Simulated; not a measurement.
Start of a relaxation of bcc W (0 0 1) on zinc-blende CuI (0 0 1) (film strained to the substrate, started from cuts of the bulks and a machine-learned relaxation; slabs Cu6I5 and W12, which can lie off the formulas), prepared with a machine-learned potential:…

```
CELL_PARAMETERS angstrom
      4.29921     0.00000     0.07625
      0.00000     4.29921    -0.08402
     -0.55581    -1.64378    26.80749
ATOMIC_POSITIONS crystal
  Cu 0.10646 0.03717 0.14258
  Cu 0.60551 0.51728 0.02592
  Cu 0.09230 0.13113 0.36706
  Cu 0.59195 0.57572 0.25481
  Cu 0.09541 0.30048 0.59739
  Cu 0.59501 0.71236 0.48076
  I  0.10755 0.50727 0.08472
  I  0.09429 0.60498 0.31104
  I  0.60662 0.04968 0.19679
  I  0.09600 0.76884 0.53844
  I  0.59363 0.18516 0.42596
  W  0.09851 0.36007 0.71482
  W  0.59822 0.85907 0.71470
  W  0.09735 0.82876 0.65255
  W  0.59705 0.32866 0.65463
  W  0.10076 0.42461 0.84277
  W  0.60135 0.92419 0.84268
  W  0.09945 0.89297 0.78052
  W  0.59965 0.39253 0.78050
  W  0.10530 0.48835 0.97088
  W  0.60371 0.98670 0.96866
  W  0.10212 0.95775 0.90862
  W  0.60314 0.45760 0.90857
```

Computed with PBE (plane waves to 420 eV, PAW). Spin–orbit coupling is left out; the runs are not spin-polarised. Its k-point mesh 7×7×1, Fermi–Dirac width 0.05 eV.

Held fixed: cell quantities a, b, gamma; free forces relaxed under 0.04 eV/Å.

What does it relax into, and how much energy is released?

The energy falls by 0.791 eV, and the end has space group P1.

```
CELL_PARAMETERS angstrom
      4.29900     0.00021     0.08710
      0.00000     4.29921    -0.08389
     -0.49660    -1.63366    27.28269
ATOMIC_POSITIONS crystal
  Cu 0.09502 0.05351 0.14370
  Cu 0.64167 0.49783 0.02461
  Cu 0.09480 0.16608 0.36726
  Cu 0.59632 0.60983 0.25569
  Cu 0.09857 0.32856 0.59848
  Cu 0.59263 0.71956 0.47926
  I  0.10950 0.52659 0.08885
  I  0.09560 0.63792 0.31144
  I  0.59654 0.08216 0.19989
  I  0.09264 0.76228 0.53407
  I  0.59435 0.19338 0.42300
  W  0.09761 0.35145 0.72238
  W  0.59751 0.83660 0.71941
  W  0.10133 0.87263 0.65749
  W  0.59703 0.28003 0.66225
  W  0.09856 0.40734 0.84220
  W  0.59510 0.90718 0.84206
  W  0.09752 0.87789 0.78107
  W  0.59748 0.37422 0.78097
  W  0.15504 0.46793 0.96630
  W  0.55942 0.96487 0.96053
  W  0.08693 0.93736 0.90341
  W  0.60018 0.43612 0.90107
```
